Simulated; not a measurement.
## PbS (C2, No. 5, 4 atoms in the cell; start mp-561320; a measured phase of this formula has another space group)

The structure is a hypothetical thin sheet, two atomic layers thick, with wide vacuum between its images along c; it is not bulk PbS, and the gap is the sheet's.

Calculation: r²SCAN-D4 (plane waves, PAW).

Run with plane-wave cutoff 500 eV, 10×10×1 k mesh (along the axes of the cell as run), gaussian smearing 0.02 eV, scalar-relativistic PAW data made under PBE.

Cell (relaxed at this level):

```
PbS
1.0
    2.98677    -3.00554    -0.00001
    2.98677     3.00554    -0.00001
   -2.10122     0.00000    22.07980
Pb S
2 2
Direct
  0.72399   0.73006   0.93468
  0.26994   0.27601   0.06532
  0.25402   0.20734   0.94508
  0.79266   0.74598   0.05492
```

| Property | Value |
|---|---|
| band gap | 2.23 eV (on the SCF k mesh) |

Note: the relaxation could not lower the start's symmetry, so the cell can be a saddle point above a distorted one.

Spin–orbit coupling is not included; with these elements it can move the gap by several tenths of an eV or more.

Computed values are for the static lattice.

Cost on a shared machine: roughly 8 core-minutes.

A start named mp-… is a Materials Project structure, which need not be a measured phase.

The program is a code for electronic structure.
